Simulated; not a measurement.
**Pressure series in BaTiO3**

The reference is BaTiO$_{3}$ (space group P4mm, No. 99; a = 3.972 Å, c = 4.113 Å).

Cell and atoms are relaxed at each pressure.

Method: r2SCAN (PAW; 500 eV plane waves; no SOC).

Computed cases, in order: pressure −2 GPa; pressure −1 GPa; 0 GPa (base); pressure 3 GPa; pressure 7 GPa; pressure 15 GPa; pressure 30 GPa; pressure 50 GPa; pressure 75 GPa; pressure 100 GPa.

Between which two neighbouring cases does the gap turn between direct and indirect?

Between pressure 15 GPa (2.35 eV, indirect, A → Γ) and pressure 30 GPa (2.41 eV, direct at Γ). The whole series: pressure −2 GPa: 2.21 eV, indirect, A → Γ; pressure −1 GPa: 2.22 eV, indirect, A → Γ; 0 GPa (base): 2.23 eV, indirect, A → Γ; pressure 3 GPa: 2.25 eV, indirect, A → Γ; pressure 7 GPa: 2.28 eV, indirect, A → Γ; pressure 15 GPa: 2.35 eV, indirect, A → Γ; pressure 30 GPa: 2.41 eV, direct at Γ; pressure 50 GPa: 2.44 eV, direct at Γ; pressure 75 GPa: 2.43 eV, direct at Γ; pressure 100 GPa: 2.39 eV, direct at Γ.

Load acts through the strain it causes; cell and atoms are relaxed under it. No phonon test of stability was made. No other phases were tried under pressure. All final runs are without spin polarisation. Between 7 GPa and 15 GPa the polar tetragonal cell (P4mm) turns into the cubic perovskite (Pm-3m), so the cells from 15 GPa on are cubic. k-point labels are those of the tetragonal cell throughout: A is the zone corner (½, ½, ½), which is called R in the cubic cell.
